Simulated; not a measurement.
# CuZn: energy against strain

CuZn (CsCl type, Pm-3m, 13.022 Å³/atom at rest) under an equal strain ε in the (111) plane with the normal axis free, as in a coherent film. PBE in a plane-wave DFT program (PAW, default set), 420 eV, 19×19×19 Γ-centred mesh, Fermi-Dirac smearing 0.10 eV; ions are relaxed within the symmetry of each cell.

Here s stands for strain and y for E less E0.

```
strain (%)  E less E0 (meV/atom)
----------  --------------------
-2.50                          ?
-1.25                       3.44
-0.83                       1.49
-0.42                       0.37
0.00                        0.00
0.42                        0.40
0.83                        1.49
1.25                        3.31
```

Task: Using a parabola, estimate the missing y at s = -2.50 from the other rows, showing the fit.

Result: Least squares gives y = 0.003 - 0.0309·s + 2.1584·s². Residuals (row less fit): 0.026, -0.026, -0.027, -0.003, 0.029, 0.026, -0.027; standard error 0.033 (degrees of freedom: 4). Twice the quadratic coefficient over the volume, 2 × 2.1584 meV × 10⁴ × 0.1602 / 13.022 Å³, is twice the biaxial elastic modulus of this plane = 531 ± 5 GPa. At the withheld row, y = 0.003 - 0.0309 × (-2.50) + 2.1584 × (-2.50)² = 13.570 meV/atom. The calculation gives 14.09 meV/atom, 0.520 meV/atom above the prediction (3.7 % of the range of y in the table). The row lies outside the fitted rows, so this is an extrapolation. From the scatter of the fitted rows alone, a prediction at this place has a standard error of 0.125 meV/atom, so the miss is 4.2 times that.

One order more, fitted to all 13 runs of the series, follows each within 0.04, so the miss is the next term of a smooth law. In a metal these values are sensitive to mesh and smearing; energies are taken to zero smearing, stresses follow the free energy. Rows are the converged runs of the series near zero and its far end; series whose fitted rows scatter by over a few per cent of the range, as at a crossing or softening among them, aren't shown in this form. Most that stay on the fit to the last digits aren't either.
